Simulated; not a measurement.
# spinel MgAl2O4: the defect Zr_Al

All values below come from PBE, PAW (plane waves to 420 eV). Cell: 56 sites, 1×1×1; final energies on a 2×2×2 Γ-centred mesh. Site at the start: the Al site. Energies of charged states are corrected for periodic images (point charge plus alignment at distant sites). Dielectric constants: PBE linear response of the host. Finite-size and sampling errors can reach tenths of an eV here.  Spin–orbit coupling is left out. Each state is the lowest found from its start.

```json
[
 {"charge": "+1", "moment (μB)": "not spin-polarised", "point group": "D3d", "largest move off a lattice site (Å)": "0.15", "image correction with alignment (eV)": "0.71"},
 {"charge": "0", "moment (μB)": "1.0", "point group": "C2h", "largest move off a lattice site (Å)": "0.26", "image correction with alignment (eV)": "0.00"},
 {"charge": "−1*", "moment (μB)": "not spin-polarised", "point group": "C2", "largest move off a lattice site (Å)": "0.40", "image correction with alignment (eV)": "–"}
]
```

* At this level the carrier isn't localised at the defect: at charge −1 electrons occupy the conduction band. Such a state is shallow or no state of the defect, and this cell gives it no level.

Point groups are those of the whole cell at tolerances of 0.03 and 0.1 Å ("near" where only the looser one holds); none is given for unsettled states.

Transition levels above the valence-band maximum: ε(+1/0) = 4.65 eV. On the lower envelope of the bound states, inside the gap: (+1/0) at 4.65 eV.

Flagged in the runs: a doubtful potential alignment, a host whose relaxation on this sampling wasn't shown to rest, a strain field that reaches the edge of the cell.

All states together cost roughly 50 core-minutes.
